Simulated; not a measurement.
The parent structure is BP in the zinc blende structure (space group F-43m, No. 216; a = 4.548 Å).

Method: PBE, PAW, cutoff 420 eV, spin-orbit coupling left out.

One change was made to it. The position of the conduction-band minimum is that of the nearest sampled point on the k-path, so a shift from 83 % to 89 % is only about one step of that path. Results:

```json
[
 {"quantity": "band gap", "base": "1.25 eV", "after": "1.03 eV"},
 {"quantity": "lattice parameter a", "base": "4.548 Å", "after": "4.338 Å"},
 {"quantity": "gap character", "base": "indirect, Γ → Γ–X (83 % along)", "after": "indirect, Γ → Γ–X (89 % along)"},
 {"quantity": "smallest direct gap", "base": "3.39 eV", "after": "3.65 eV"}
]
```

**Question.** What was done to the base?
A) P = 9 GPa
B) P = 30 GPa
C) P = 18 GPa
D) P = 1.8 GPa
E) P = 4.2 GPa

**Answer.** B, P = 30 GPa. For comparison, the band gap in the other runs: P = 18 GPa gives 1.11 eV; P = 9 GPa gives 1.17 eV; P = 4.2 GPa gives 1.21 eV; P = 1.8 GPa gives 1.23 eV.

Each relaxation kept the symmetry of its starting cell; stability was not tested. So far from ambient conditions the real material may have changed phase.
